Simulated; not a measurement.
## What uniaxial stress, 8 GPa tension along z does to NbN

The reference is NbN in the rock salt structure (space group Fm-3m, No. 225; a = 4.412 Å; relaxed with 0.1 eV smearing). Axes: x, y, z lie along the cube axes.

Perturbation: uniaxial stress, 8 GPa tension along z; all other stress components relax to zero.

Calculations: r2SCAN, PAW, 500 eV (no spin-orbit coupling), earlier PAW set. Γ-centred 23×23×23 mesh, Fermi–Dirac width 0.1 eV.

The volume per atom rises by 0.097 Å³ to 10.83 Å³ and the shortest interatomic distance decreases by 0.005 Å (2.206 Å → 2.201 Å). The energy rises by 3.8 meV/atom and the band gap remains zero. The strain response (xx, yy, zz) is (−0.23, −0.23, +1.37) % and the secant Young's modulus along z is 580 GPa. The mean lateral Poisson ratio is 0.17.

Final structure:

```
CELL_PARAMETERS angstrom
      0.00000     2.20102     2.23639
      2.20102     0.00000     2.23639
      2.20102     2.20102     0.00000
ATOMIC_POSITIONS crystal
  N  0.00000 0.00000 0.00000
  Nb 0.50000 0.50000 0.50000
```

Stability under load was not tested beyond the relaxation. The final runs are not spin-polarised.
